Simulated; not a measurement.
Unnamed-code run on a (100) slab of MgF2 (cut from a parent of space group no. 136; 12 atoms in the cell): self-consistent single point

Level of theory: PBE (plane waves, PAW; the unnamed code).

This input was run:

Unnamed-code input:
```yaml
# MgF2
crystal:
  lattice:
    - [4.596900, 0.000000, 0.000000]
    - [0.000000, 3.034750, 0.000000]
    - [0.000000, 0.000000, 22.706606]
  atoms:
    - { symbol: Mg, position: [0.000000, 0.000000, 0.449389] }
    - { symbol: Mg, position: [0.500000, 0.500000, 0.348163] }
    - { symbol: F, position: [0.303000, 0.000000, 0.308280] }
    - { symbol: F, position: [0.197000, 0.500000, 0.409507] }
    - { symbol: F, position: [0.803000, 0.500000, 0.489272] }
    - { symbol: F, position: [0.697000, 0.000000, 0.388045] }
    - { symbol: Mg, position: [0.000000, 0.000000, 0.651837] }
    - { symbol: Mg, position: [0.500000, 0.500000, 0.550611] }
    - { symbol: F, position: [0.303000, 0.000000, 0.510728] }
    - { symbol: F, position: [0.197000, 0.500000, 0.611955] }
    - { symbol: F, position: [0.803000, 0.500000, 0.691720] }
    - { symbol: F, position: [0.697000, 0.000000, 0.590493] }
basis:
  ecutwfc: 420.0 eV
kpoints:
  mp_grid:
    grid: [3, 5, 1]
hamiltonian:
  xc: pbe
  pseudopotentials:
    kind: paw
scf:
  occupations:
    method: fermi_dirac
    width: 0.05 eV
output:
  forces: true
  eigenvalues: true
  stress: true
```

Log, with long lists cut:

```
WARN dft: RAYON_NUM_THREADS=1 ignored (pool sized by the plan → 1); use --threads N
Pseudopotentials: kind: paw
Pseudopotential: Mg, paw, valence charge 10
Pseudopotential: F, paw, valence charge 7
Crystal: 12 atoms, lattice volume = 316.767 Å³
Basis set: ecut = 420 eV, 6163 PW (Γ), exchange–correlation on 64×48×320 points (8 copies of the dense FFT grid, shifted against one another)
Bands: 60, of which v1, the nominal top of the filled ones, is band 48 counted from 1 (47 counted from 0)
Symmetry: 4 space group operations
Space group: Pmn21 (ITA 31), of the structure as read, at distance tolerance 6.8e-5 Å
k-points: 6 of 15 (time reversal used)
Initial density: superposition of atomic densities (neutral atoms: chi_scale 0, normalization atom), corrected by the library's trained network
Initial wavefunctions: pseudopotential atomic-orbital guess
Eigensolver: davidson
Functional: x = pbe(κ = 0.804, μ = 0.2195149727645171), c = pbe(β = 0.06672455060314922)
SCF iter   1: F=—  HF=-14180.607984 eV  |F-HF|=—  |Δ(HF+E_count)|=         —  Δρ=1.05e-3  dr2=3.33e-3  ethr=1.77e-3  ⟨swp⟩=7.3  Hψ=1591  notcnv=0  defer=5
all-band conjugate gradients solve this SCF's bands
preconditioner: auto → Resta (q_TF=auto, 2.236 Å⁻¹)
SCF iter   2: F=—  HF=-14180.614628 eV  |F-HF|=—  |Δ(HF+E_count)|=   6.64e-3  Δρ=7.72e-4  dr2=1.12e-3  ethr=3.47e-6  ⟨swp⟩=3.0  Hψ=844  notcnv=0  defer=29
SCF iter   3: F=—  HF=-14180.614681 eV  |F-HF|=—  |Δ(HF+E_count)|=   5.29e-5  Δρ=2.36e-4  dr2=1.66e-4  ethr=1.16e-6  ⟨swp⟩=2.0  Hψ=526  notcnv=0  defer=29
SCF iter   4: F=—  HF=-14180.614933 eV  |F-HF|=—  |Δ(HF+E_count)|=   2.53e-4  Δρ=8.80e-5  dr2=2.05e-5  ethr=1.73e-7  ⟨swp⟩=2.2  Hψ=517  notcnv=0  defer=29
SCF iter   5: F=—  HF=-14180.615063 eV  |F-HF|=—  |Δ(HF+E_count)|=   1.30e-4  Δρ=4.05e-5  dr2=3.49e-6  ethr=2.13e-8  ⟨swp⟩=2.0  Hψ=586  notcnv=0  defer=29
SCF iter   6: F=—  HF=-14180.615063 eV  |F-HF|=—  |Δ(HF+E_count)|=   4.70e-7  Δρ=1.08e-5  dr2=2.32e-7  ethr=3.63e-9  ⟨swp⟩=2.0  Hψ=487  notcnv=0  defer=29
SCF iter   7: F=-14180.615063 eV  HF=-14180.615063 eV  |F-HF|=2.75e-10  |Δ(HF+E_count)|=   2.51e-7  Δρ=1.76e-6  dr2=5.38e-9  ethr=1.04e-10  ⟨swp⟩=18.0  Hψ=1899  notcnv=0
SCF 1 converged in 7 iterations: F = -14180.615063 eV  dr2 = 5.38e-9
SCF converged after 7 iterations
Free energy (F): -14180.615063 eV
Harris-Foulkes:  -14180.615063 eV  (|F-HF|=2.75e-10)
Internal energy: -14180.615063 eV  (E = F + TS)
E sigma→0 (E₀):  -14180.615063 eV
Fermi energy:    -0.867199 eV
--- Per-component energies (eV) ---
  E_band       = -2292.155693
  E_kinetic    = 1971.988083
  E_local      = -90239.058053  (includes V_loc(G=0)·N_el)
  E_nonlocal   = 967.486329
  E_hartree    = 43312.299513
  E_xc         = -760.792823
  E_vxc        = -976.090001  (∫ρ·V_xc dr)
  E_paw        = -2775.280242  (= ΣΔE_a)
  E_vpaw       = -641.099364  (= ΣTr[D̂ρ^β])
  E_aug_tail   = 0.016479  (compensation charges beyond the density's cutoff)
  E_ewald      = 33342.725653
  E_smearing   = -0.000000  (= −TS)
  E_closure    = 0.000000  (closes the sum)
  Σ components = -14180.615063   (vs F -14180.615063, Δ=0.00e0)
--- Forces (eV/Å), atoms counted from 1 ---
  atom   1  Mg     0.14922919    -0.00000000    -0.03194277
  atom   2  Mg    -1.24132560     0.00000000    -0.44316264
  atom   3  F      0.86242723    -0.00000000     0.11704770
  atom   4  F     -0.02577276     0.00000000     0.12775361
  atom   5  F     -0.04844011     0.00000000     0.00298593
  atom   6  F      0.30389514    -0.00000000    -0.33833452
  atom   7  Mg    -1.24132560     0.00000000     0.44316264
  atom   8  Mg     0.14922919    -0.00000000     0.03194277
  atom   9  F     -0.04844011     0.00000000    -0.00298593
  atom  10  F      0.30389514    -0.00000000     0.33833452
  atom  11  F      0.86242723    -0.00000000    -0.11704770
  atom  12  F     -0.02577276     0.00000000    -0.12775361
  max |Σ_I F_I| component: 2.62e-5 eV/Å
--- Stress (GPa, compression-positive) ---
        1.147038      -0.000000      -0.000000
       -0.000000       0.908585      -0.000000
       -0.000000      -0.000000       1.669234
  P = ⅓ Tr σ = 1.2416 GPa (12.416 kbar)
  The stress holds the Pulay correction. Without it, at fixed plane waves, as pw.x and ABINIT print it: P = 0.9589 GPa
--- Band table (eV; the first three rows and the last of 6) ---
  k-point 0: bands = ["-75.6098", "-75.6098", "-75.3839", "-75.3834", "-42.4317", "-42.4317", "-42.3497", "-42.3497", "-42.3137", "-42.3137", "-42.1606", "-42.1594", "-42.1447", "-42.1436", "-42.1305", "-42.1286", "-25.3785", "-25.1777", "-24.8976", [...]
  k-point 1: bands = ["-75.6089", "-75.6089", "-75.3830", "-75.3826", "-42.4307", "-42.4307", "-42.3461", "-42.3461", "-42.3297", "-42.3297", "-42.1565", "-42.1556", "-42.1482", "-42.1469", "-42.1423", "-42.1415", "-25.2485", "-25.0890", "-24.8514", [...]
  k-point 2: bands = ["-75.6076", "-75.6076", "-75.3815", "-75.3814", "-42.4290", "-42.4290", "-42.3556", "-42.3556", "-42.3402", "-42.3402", "-42.1740", "-42.1735", "-42.1493", "-42.1483", "-42.1424", "-42.1414", "-24.9772", "-24.9262", "-24.7743", [...]
  k-point 5: bands = ["-75.6076", "-75.6076", "-75.3815", "-75.3814", "-42.4291", "-42.4291", "-42.3556", "-42.3556", "-42.3402", "-42.3402", "-42.1738", "-42.1736", "-42.1491", "-42.1486", "-42.1422", "-42.1417", "-24.9328", "-24.9134", "-24.7605", [...]
```

The run converged in 7 iterations.

The starting cell has typed, rounded lattice constants, without a prior relaxation at this level. The slab is cut from that crystal, and its faces are unrelaxed. Its lattice was rescaled by up to half a per cent. Spin polarisation is off, though cut faces can carry moments; a gap of a slab can lie between surface states. Forces in this geometry exceed 1 eV/Å.
